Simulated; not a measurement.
Structure of liquid or glassy (it is in mid-quench) C₆₄ (periodic cell): The frame is taken from the quench, at a set temperature of 3262 K (mean kinetic temperature of the ramp that ends there 3448 K), run with the CHGNet potential and a short-range wall. The volume is set by the preparation, not predicted. It is a model cell: composition and starting density were chosen by hand, and all elements were melted together. Levels lie close to the Fermi energy in this frame, and no moments were tried. The stretch lasted under a few ps.

```
C
1.0
    8.30369     0.00000     0.00000
    0.00000     8.30369     0.00000
    0.00000     0.00000     8.30369
C
64
Direct
  0.55149   0.20687   0.66301
  0.44163   0.99050   0.98935
  0.05845   0.98075   0.38392
  0.52482   0.14600   0.31276
  0.85481   0.78224   0.95101
  0.33288   0.06705   0.14776
  0.57227   0.07038   0.50216
  0.78566   0.54284   0.57242
  0.54633   0.30464   0.28253
  0.44462   0.70234   0.86770
  0.94060   0.59141   0.54657
  0.80157   0.29554   0.19260
  0.42264   0.28703   0.73753
  0.96098   0.68280   0.41315
  0.68621   0.82283   0.91015
  0.35919   0.52927   0.26598
  0.18786   0.48950   0.32507
  0.83125   0.19636   0.56165
  0.34992   0.57491   0.82062
  0.11734   0.64568   0.35877
  0.61954   0.98184   0.00053
  0.37811   0.83401   0.97429
  0.47023   0.46729   0.00633
  0.10587   0.52195   0.62789
  0.06698   0.56409   0.94320
  0.77965   0.88910   0.47905
  0.29230   0.26083   0.64937
  0.68633   0.53458   0.44101
  0.12497   0.37217   0.22396
  0.93206   0.85774   0.39966
  0.89097   0.62114   0.92965
  0.56393   0.66315   0.43206
  0.22621   0.74381   0.39314
  0.21626   0.88095   0.47538
  0.97283   0.30145   0.17723
  0.33898   0.51114   0.09813
  0.71669   0.55424   0.81709
  0.95263   0.91821   0.99346
  0.70000   0.37161   0.34032
  0.12395   0.36357   0.58978
  0.69579   0.30253   0.06327
  0.15833   0.54392   0.79667
  0.10583   0.12352   0.48720
  0.90518   0.06784   0.98655
  0.74075   0.42004   0.68067
  0.49767   0.93173   0.52998
  0.17961   0.61181   0.05103
  0.19482   0.76346   0.02476
  0.01385   0.24210   0.54936
  0.76400   0.05862   0.49434
  0.99996   0.18212   0.06751
  0.33329   0.14687   0.30521
  0.72380   0.12012   0.00361
  0.10137   0.89338   0.08721
  0.27187   0.11741   0.59684
  0.44275   0.42806   0.82395
  0.60686   0.69447   0.84065
  0.42641   0.65060   0.34226
  0.16988   0.18676   0.32737
  0.56290   0.36607   0.11288
  0.15166   0.06407   0.08851
  0.32109   0.96903   0.57620
  0.70996   0.26611   0.64277
  0.60879   0.81438   0.47293
```

Computed with PBE-D3(BJ), scalar-relativistic without spin-orbit coupling (plane waves to 420 eV, PAW). Sampling: one k-point at (1/4, 1/4, 1/4); Fermi-Dirac width 0.1 eV; no spin polarisation. One k-point is coarse where levels lie close to the Fermi energy, as here: forces can move by some tenths of an eV/Å on a denser mesh.

What static pressure (without the ions' kinetic part) does the frame have on this sampling and cutoff?

9.14 GPa

Give the forces on the atoms.


| atom | Fx | Fy | Fz |
|---|---|---|---|
| C1 | 2.64 | -2.10 | -2.04 |
| C2 | -0.45 | -1.57 | 5.78 |
| C3 | 2.14 | -3.11 | 5.52 |
| C4 | -4.38 | -0.50 | 6.39 |
| C5 | -1.48 | 1.32 | -0.76 |
| C6 | -2.83 | 1.99 | -2.56 |
| C7 | 3.95 | 8.43 | 0.67 |
| C8 | 3.77 | -1.07 | 1.26 |
| C9 | 1.62 | 2.83 | -1.05 |
| C10 | -3.12 | 3.20 | 0.75 |
| C11 | 0.72 | -0.85 | 2.97 |
| C12 | 2.26 | 5.71 | 5.18 |
| C13 | 3.81 | 1.02 | 0.49 |
| C14 | 2.78 | 3.32 | -2.88 |
| C15 | 2.20 | 2.71 | 3.05 |
| C16 | -3.38 | -4.03 | 0.16 |
| C17 | 0.02 | 1.85 | -2.48 |
| C18 | 5.18 | -0.67 | -2.95 |
| C19 | -3.52 | -2.79 | -3.09 |
| C20 | -2.46 | -5.63 | -2.44 |
| C21 | -0.32 | 0.03 | -4.13 |
| C22 | -2.84 | -2.46 | -2.25 |
| C23 | 0.06 | -5.35 | 0.96 |
| C24 | -3.52 | 0.47 | 1.60 |
| C25 | -4.67 | -1.72 | -6.19 |
| C26 | -0.20 | 2.80 | -2.69 |
| C27 | -5.54 | 3.77 | -1.24 |
| C28 | -2.82 | -1.63 | -4.22 |
| C29 | -1.58 | -4.49 | 3.61 |
| C30 | -2.25 | -2.15 | 2.05 |
| C31 | -0.24 | -1.21 | -1.85 |
| C32 | 0.90 | -3.80 | -2.32 |
| C33 | 9.39 | 3.28 | 1.47 |
| C34 | -1.67 | 1.85 | -1.97 |
| C35 | -2.06 | 0.74 | -1.04 |
| C36 | -2.15 | 1.53 | -0.67 |
| C37 | 1.95 | -0.87 | 0.33 |
| C38 | 0.71 | -6.80 | 1.75 |
| C39 | 0.47 | 2.89 | -0.57 |
| C40 | 1.87 | -1.44 | 2.51 |
| C41 | 6.14 | -7.69 | -3.55 |
| C42 | 0.92 | 1.85 | 0.02 |
| C43 | 0.75 | -1.56 | -2.72 |
| C44 | -6.36 | 7.45 | 1.39 |
| C45 | -0.58 | 5.90 | 5.02 |
| C46 | -2.31 | -3.58 | 1.04 |
| C47 | 4.18 | -4.42 | 3.12 |
| C48 | 6.24 | 9.10 | 1.98 |
| C49 | -6.14 | 1.30 | 1.53 |
| C50 | -4.31 | -2.80 | 0.55 |
| C51 | 5.30 | -5.74 | -1.95 |
| C52 | 4.55 | -4.49 | -7.68 |
| C53 | 1.40 | -1.15 | -1.33 |
| C54 | -1.95 | 3.31 | -4.55 |
| C55 | -5.65 | -1.28 | -2.80 |
| C56 | -0.05 | 2.91 | 4.00 |
| C57 | 2.75 | 0.15 | 0.40 |
| C58 | -1.56 | 2.06 | 2.93 |
| C59 | 2.10 | 1.40 | -0.35 |
| C60 | -5.86 | 2.19 | -0.28 |
| C61 | 2.62 | -0.16 | 2.09 |
| C62 | 3.96 | -5.86 | -3.22 |
| C63 | -2.44 | 2.23 | 4.13 |
| C64 | 1.35 | 3.39 | 3.10 |
(forces in eV/Å)
